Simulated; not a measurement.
A self-consistent single point of LiCrS2 (P3m1, 4 atoms in the cell) with the unnamed code.

Level of theory: LDA (PW92), default PAW files made with PBE (plane waves; the unnamed code).

```
LiCrS2
1.0
    3.48382     0.00000     0.00000
   -1.74191     3.01708     0.00000
    0.00000     0.00000     5.95347
Li Cr S
1 1 2
Direct
  0.00000   0.00000   0.50840
  0.00000   0.00000   0.00000
  0.66667   0.33333   0.77636
  0.33333   0.66667   0.22364
```
Moments meant for the start (each program seeds them in its own way; μB, in the order of the atoms Li Cr S S): 0.0 3.0 0.0 0.0.

Reference input (self-consistent single point, DFT, LDA (PW92), plane waves, default PAW files made with PBE): basis.ecutwfc = 420 eV; kpoints.mp_grid.grid = 8 8 4; hamiltonian.xc = lda; hamiltonian.pseudopotentials = {kind: paw} (the program's default PAW files); magnetization.spin_polarized = true; scf.occupations.method = fermi_dirac; scf.occupations.width = 0.02 eV. This run's input differs from it in these lines:

Unnamed-code input:
```diff
@@ -21,3 +21,3 @@
 scf:
-  occupations: { method: fermi_dirac, width: 0.02 }
+  occupations: { method: fermi_dirac, width: 0.2 }
 output:
```

Output (repeated stretches shortened):

```
SCF iter   1: F=—  HF=-5268.020171 eV  |F-HF|=—  |Δ(HF+E_count)|=         —  Δρ=3.07e-2 (↑3.07e-2 ↓2.27e-2)  dr2=1.42e0  dr2_m=1.19e-1  M=2.712 μB ∫|m|=2.806 μB  β_m=0.30  ethr=3.10e-3  ⟨swp⟩=5.0  Hψ=6299  notcnv=0
Mixer restart at iter 1: flushing history
all-band conjugate gradients solve this SCF's bands
preconditioner: auto → Kerker (q_TF=auto, 2.400 Å⁻¹)
spin=Collinear: Kerker preconditioning applied to the charge; magnetization (m = ρ↑ − ρ↓) channel mixes plain (no charge-response kernel on spin).
   [... lines left out ...]
SCF iter   9: F=—  HF=-5267.630788 eV  |F-HF|=—  |Δ(HF+E_count)|=   1.12e-7  Δρ=8.78e-6 (↑8.78e-6 ↓4.35e-6)  dr2=1.56e-7  dr2_m=6.08e-9  M=2.849 μB ∫|m|=3.052 μB  β_m=0.99  ethr=2.95e-9  ⟨swp⟩=2.3  Hψ=1942  notcnv=0
SCF iter  10: F=-5267.630788 eV  HF=-5267.630788 eV  |F-HF|=4.68e-8  |Δ(HF+E_count)|=   1.81e-8  Δρ=4.08e-6 (↑4.08e-6 ↓2.56e-6)  dr2=5.22e-8  dr2_m=4.91e-10  M=2.849 μB ∫|m|=3.052 μB  ethr=3.45e-10  ⟨swp⟩=2.2  Hψ=5000  notcnv=0
SCF 1 converged in 10 iterations: F = -5267.630788 eV  dr2 = 5.22e-8
Magnetization: 2.8486 μB (15.9243 up, 13.0757 down)
Absolute magnetization: 3.0520 μB (∫|ρ↑−ρ↓|, with the PAW one-centre terms)
Spin contamination: 0.0599 ħ² per cell (⟨S²⟩ above its minimum at these occupations)
Per-site moments (μB) at R_I (Å): [(0.0019939975118577124, 1.0589809511620583), (2.5509176322992175, 0.9950040246898547), (-0.0252899481537784, 0.9950040246898547), (-0.030033758460740898, 0.9950040246898547)]
Free energy (F): -5267.630788 eV
Internal energy: -5267.501597 eV  (E = F + TS)
E sigma→0 (E₀):  -5267.566192 eV
Entropy (-TS):   -0.129191 eV (-32.298 meV/atom)
Fermi energy:    8.172694 eV
--- Forces (eV/Å), atoms counted from 1 ---
  atom   1  Li     0.00000000    -0.00000000    -0.11156794
   [... lines left out ...]
  atom   4  S      0.00000000     0.00000000    -0.46469076
--- Stress (GPa, compression-positive) ---
       -6.410815      -0.000000       0.000000
       -0.000000      -6.410815      -0.000000
        0.000000      -0.000000      -6.083954
  P = ⅓ Tr σ = -6.3019 GPa (-63.019 kbar)
  The stress holds the Pulay correction. Without it, at fixed plane waves, as pw.x and ABINIT print it: P = -6.3438 GPa
```

The run converged in 10 iterations. Against the reference run the free energy drops by 9.0 meV/atom, the pressure goes from -5.72 to -6.30 GPa, the largest force moves little (0.462 to 0.465 eV/Å) and the size of the net moment goes from 0.75 to 0.71 μB/atom.

The starting cell comes from a database of computed structures (which also holds hypothetical and non-ambient phases and stackings), without a prior relaxation at this level. Its lattice was rescaled by up to half a per cent. One atom was moved a little off its site on purpose. With one magnetic atom in the cell only a parallel order is possible. With a pressure of about -6 GPa the cell is away from its equilibrium volume at this level. The unnamed code's pressure includes its estimate of the finite-basis (Pulay) stress.
